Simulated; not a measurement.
We consider chalcopyrite LiInTe2, described by PBE-D3(BJ) (plane waves, PAW).

Numerical settings: plane-wave cutoff 520 eV, 8×8×8 k mesh, Fermi–Dirac smearing 0.01 eV, scalar-relativistic PAW data made under PBE.

Energies at three volumes about the minimum:

| V (Å³/atom) | E − E_lowest (meV/atom) |
|---|---|
| 31.342 | 1.16 |
| 31.982 | 0.00 |
| 32.621 | 1.08 |

Task: Fit a parabola by hand: where is the minimum, and what is the bulk modulus?

Result: Slopes: (0.00 − 1.16)/(31.982 − 31.342) = -1.812 and (1.08 − 0.00)/(32.621 − 31.982) = 1.690 meV/Å³. Curvature E″ = 2 × (1.690 − (-1.812))/(32.621 − 31.342) = 5.476 meV/Å⁶. From the middle of the first interval, the slope vanishes at V0 = 31.6620 − (-1.812)/5.476 = 31.993 Å³/atom. B = V0 E″ = 31.993 × 5.476 meV/Å³ × 0.1602 GPa per meV/Å³ = 28.1 GPa. The full Birch–Murnaghan fit to all volumes gives V0 = 31.981 Å³/atom and B0 = 27.9 GPa.

Shape and atoms are relaxed at each volume.

Note: the bulk modulus comes from volumes at which shape and atoms were relaxed.
